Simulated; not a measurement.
Starting structure for Li on the 1x1 (110) surface of bcc Ta, one in a 1x1 cell, started at the site 'hollow Ta-Ta-Ta'.

```yaml
crystal:
  lattice:
    - [2.87436, 0.00000, 0.00000]
    - [-0.95812, 2.70998, 0.00000]
    - [0.00000, 0.00000, 26.50000]
  atoms:
    - { symbol: Ta, position: [0.50000, 0.50000, 0.37115] }
    - { symbol: Ta, position: [0.00000, 0.00000, 0.45545] }
    - { symbol: Ta, position: [0.50000, 0.50000, 0.54455] }
    - { symbol: Ta, position: [0.00000, 0.00000, 0.62885] }
    - { symbol: Li, position: [0.37500, 0.62500, 0.72318] }
```

The numbers are results of PBE (plane waves to 420 eV, PAW), not measurements.

Model: 5-atom slab, 6.8 Å thick at the start under the adsorbate (thin: gaps and levels are the slab's own), 10x10x1 mesh, Fermi-Dirac 0.1 eV, dipole correction, 2 atoms held, the rest relaxed; start symmetry kept, larger cells not searched; no spin, no spin-orbit, no U, no dispersion correction. Held atoms (counted from 1): 1, 2.

Which atoms move most when this structure relaxes, how far, and what energy is gained?

the energy falls by 0.037 eV. At the end it is bonded to 4 Ta. In PBE it is, or lies within 0.03 eV of, the lowest of the starts that converged. Moves over a fifth of the largest (Å, atoms counted from 1):

```csv
atom,Δx,Δy,Δz
Li5,0.46,-0.33,-0.09
```

Path of the relaxation:

```csv
step,E − E_final (eV),largest force component (eV/Å)
1,0.037,0.339
2,0.024,0.354
3,0.005,0.059
4,0.001,0.041
5,0.000,0.012
```
